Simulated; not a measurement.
SiH3 on the 1x1 (10-10) surface of wurtzite AlN (cut with top plane Al + N), one in a 2x1 cell, started at the site 'hollow Al'

Host crystal: wurtzite AlN, with a band gap (PBE, scalar-relativistic without spin-orbit coupling).

Calculation: PBE (plane waves to 420 eV, PAW).

Slab: 36 atoms, 8.9 Å thick at the start under the adsorbate (thin: gaps and levels are the slab's own); k 3x4x1, smearing 0.01 eV, dipole-corrected; 16 atoms held, the rest relaxed; no symmetry held; spin-polarised, ending with about 0.8 μB a cell (a fractional moment from bands that overlap at the Fermi level, so its value hangs on this coarse k-mesh); orders that need a larger cell were not tried, no spin-orbit, no U, no dispersion correction. At the end it is bonded to N. In PBE it is, or lies within 0.03 eV of, the lowest of the starts that converged.

```
Item                                                                                                                                              Value
--------------------------------------------------------------------------------------  ---------------------------------------------------------------
adsorption energy against SiH4(g) − ½ H2(g)                                                                                                    -0.18 eV
change of the step from the bottom to the top vacuum level, against the clean slab                                                              0.35 eV
energy released by relaxation                                                                                                                   2.72 eV
height of the binding atom over the mean of the host atoms within 0.3 Å of the top one                                                          1.844 Å
magnetic moment of the cell                                                                                                                     0.83 μB
nearest host atoms of the binding atom                                                                          N at 1.79 Å, Al at 2.90 Å, Al at 3.02 Å
largest move of a host atom                                                                                                                      0.34 Å
note                                                                                    in the relaxation the adsorbate left its starting site by 1.1 Å
cost                                                                                                                       very roughly 30 core-minutes
```

A negative adsorption energy means that the adsorbate is more stable on the surface than in its reference.
